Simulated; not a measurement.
The complex Si vacancy + N on the C site in 6H silicon carbide (the Si(k) site; C(k) 1.90 Å away, along c) and its isolated parts, with the Fermi level 1.00 eV above the valence-band maximum, each in its stable bound charge state.

Calculation: PBE, PAW (plane waves to 420 eV). Details: 144-site cell; 2×2×1 shifted k-points; host gap 2.01 eV; charged states image-corrected; energies good to tenths of an eV; flagged in the runs: for some of the defects a host whose relaxation on this sampling wasn't shown to rest.

```csv
defect,charge,"E_f, elements as references (eV)"
Si vacancy [the Si(h) site],−1,7.28
N on the C site [the C(h) site],+1,-1.09
"Si vacancy + N on the C site [started at the Si(k) site; C(k) 1.90 Å away, along c]",−1,4.49
```

Binding energy, the parts less the complex: 7.28 + -1.09 − (4.49) = 1.70 eV, bound. The charge changes by −1 on pairing, so the value moves with the Fermi level. The complex was run from zero moment, as a closed-shell singlet, whereas the ground state of this pair at charge −1 is a spin triplet: its formation energy here is an upper estimate, and the binding energy is only a rough one.
